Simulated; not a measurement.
Density of states of TiO2 (P1, 24 atoms in the cell).

```
CELL_PARAMETERS angstrom
      5.14912     0.00000     0.00000
      0.00000     9.19420     0.00000
      0.00000     0.00000     5.45912
ATOMIC_POSITIONS crystal
  Ti 0.14235 0.36651 0.40265
  Ti 0.86593 0.62659 0.59771
  Ti 0.36009 0.62907 0.90511
  Ti 0.64036 0.37152 0.09945
  Ti 0.63798 0.12937 0.60138
  Ti 0.35653 0.87029 0.40727
  Ti 0.85993 0.87209 0.09413
  Ti 0.13993 0.12762 0.90547
  O  0.46561 0.26996 0.39472
  O  0.52991 0.73194 0.60469
  O  0.03779 0.73215 0.88379
  O  0.95879 0.27140 0.10896
  O  0.96602 0.23371 0.60611
  O  0.03194 0.76745 0.38861
  O  0.53789 0.76753 0.11032
  O  0.46833 0.22971 0.88662
  O  0.81914 0.00774 0.85172
  O  0.18615 0.99050 0.14875
  O  0.68717 0.98784 0.35277
  O  0.30735 0.00900 0.64712
  O  0.31993 0.48973 0.14818
  O  0.68089 0.51388 0.84965
  O  0.18466 0.51262 0.64874
  O  0.81530 0.49177 0.35605
```

Level of theory: PBEsol, PAW files made with PBE (plane waves).

SCF settings: basis.ecutwfc = 420 eV; kpoints.mp_grid.grid = 5 3 5; hamiltonian.xc = pbesol; hamiltonian.pseudopotentials = {kind: paw} (the program's default PAW files); scf.occupations.method = fixed. Keys of the DOS step: output.dos.nscf_kmesh.grid = 5 3 5.

The starting cell comes from a database of computed structures (which also holds hypothetical and non-ambient phases and stackings), without a prior relaxation at this level. Its atoms were displaced at random from the sites of space group no. 61.

Total DOS (both spins), as means of the tabulated values in each energy bin; the zero is the program's Fermi level or highest filled level, and the curve is cut to this window:

```csv
E (eV),states/eV/cell
-7.80,0.00
-7.40,0.00
-7.00,0.00
-6.60,0.00
-6.20,0.00
-5.80,0.00
-5.40,0.00
-5.00,7.02
-4.60,23.2
-4.20,23.9
-3.80,25.1
-3.40,16.8
-3.00,16.8
-2.60,18.3
-2.20,18.3
-1.80,21.0
-1.40,20.7
-1.00,22.9
-0.60,19.4
-0.20,6.73
0.20,0.00
0.60,0.00
1.00,0.00
1.40,0.00
1.80,0.00
2.20,0.56
2.60,17.3
3.00,26.8
```

The gap on the SCF mesh is 2.21 eV.

Keys are those of the program.
